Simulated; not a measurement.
LiF (Fm-3m) under biaxial stress in (111) (compression positive): band gap by PBE, rigid bands (plane waves, PAW, scalar-relativistic). The unloaded cell, whose axes the loads refer to:

```xyz
2
Lattice="0.0000 2.0039 2.0039 2.0039 0.0000 2.0039 2.0039 2.0039 0.0000" Properties=species:S:1:pos:R:3 pbc="T T T"
Li     0.0000     0.0000     0.0000
F      2.0039     2.0039     2.0039
```

```
biaxial stress in (111) (compression positive) (GPa)  volume per atom (Å³)  band gap (eV)
----------------------------------------------------  --------------------  -------------
-4.8                                                                  8.45           8.64
-2.4                                                                  8.24           8.95
-1.2                                                                  8.14           9.09
0                                                                     8.05           9.22
1.2                                                                   7.96           9.30
2.4                                                                   7.88              ?
3.6                                                                   7.80           9.45
```

### Question
Fit a straight line to band gap against the load over the rows given, and predict the row at 2.4 GPa.

### Answer
The means are x̄ = -0.600 GPa and ȳ = 9.1083; Σ(x − x̄)(y − ȳ) = 4.110 and Σ(x − x̄)² = 42.48, so the slope is 96.8 meV per GPa, and the rows given lie within 65 meV of the line. At 2.4 GPa the line gives 9.40 eV; the calculation gives 9.38 eV, 0.20 % from it.

Spin-orbit coupling is left out. Stresses and pressures are the targets of the relaxation. Gaps are resolved to about 0.01 eV. The structure type is held at every load. Geometry: cell and atoms relaxed with PBEsol.
